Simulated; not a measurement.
```
CELL_PARAMETERS angstrom
     -0.00073    -5.98252    -4.61897
     -5.18734     2.98332    -4.60994
      5.19314     2.98743    -4.61336
ATOMIC_POSITIONS crystal
  Ir 0.34859 0.35109 0.85413
  Ga 0.35859 0.85310 0.35505
  Ga 0.85589 0.35806 0.34850
  Ga 0.85808 0.85583 0.86135
  Ir 0.65445 0.65371 0.15315
  Ir 0.65054 0.15133 0.64412
  Ga 0.13869 0.64589 0.63581
  Ga 0.14142 0.13304 0.14760
  Ir 0.15042 0.15019 0.65031
  Ga 0.14801 0.64416 0.14861
  Ga 0.64437 0.14356 0.14932
  Ir 0.65462 0.65582 0.65061
  Ga 0.86245 0.85960 0.35443
  Ir 0.84602 0.34967 0.85328
  Ir 0.34351 0.84450 0.84892
  Ir 0.34930 0.34694 0.34336
  O  0.75731 0.89938 0.59228
  O  0.74969 0.39829 0.10426
  O  0.24844 0.89770 0.10612
  O  0.24684 0.40593 0.60145
  O  0.24918 0.09434 0.39664
  O  0.24190 0.60187 0.90592
  O  0.74825 0.09604 0.90622
  O  0.75737 0.59895 0.39813
  O  0.90231 0.09705 0.24913
  O  0.90228 0.60382 0.75202
  O  0.39931 0.09833 0.75050
  O  0.40032 0.60202 0.25091
  O  0.09376 0.89648 0.74886
  O  0.09700 0.40363 0.24612
  O  0.59822 0.90453 0.25309
  O  0.59891 0.40306 0.74949
  O  0.09767 0.75025 0.39996
  O  0.10037 0.24563 0.90840
  O  0.60127 0.75708 0.90029
  O  0.60271 0.25083 0.39437
  O  0.89784 0.25485 0.59119
  O  0.90687 0.75316 0.09838
  O  0.40261 0.24221 0.10196
  O  0.39460 0.74806 0.59575
```

Levels used, each named beside its values: PBE (plane waves to 420 eV, PAW); PBE with spin-orbit coupling (plane waves to 420 eV, PAW). Geometries and values that name no level are of the first. Values not marked SOC have no spin–orbit coupling; PBE gaps are too small against experiment. Its k-point mesh 3×3×3, Fermi–Dirac width 0.01 eV.

**Question.** Give the composition and order of this alloy cell, and its volume, bond lengths and gap.

**Answer.** A 40-atom cell of (Ga,Ir)2O3 started in the corundum structure, site fractions Ga 0.500, Ir 0.500, short-range order 0.00 in the first shell of the mixed sites (0 is random, a negative value favours unlike neighbours), space group P1 at the end.
The volume per atom is 10.74 Å³ and the Ir–O bonds is 2.082 Å on average, from 2.036 to 2.166 (48). The Ga–O bonds is 2.053 Å on average, from 1.942 to 2.230 (48). Each Ga and Ir keeps six O neighbours, as in corundum. The PBE gap from the mesh and a search of the zone is 0.41 eV and the PBE+SOC gap over the mesh and listed points off it is 0.30 eV.
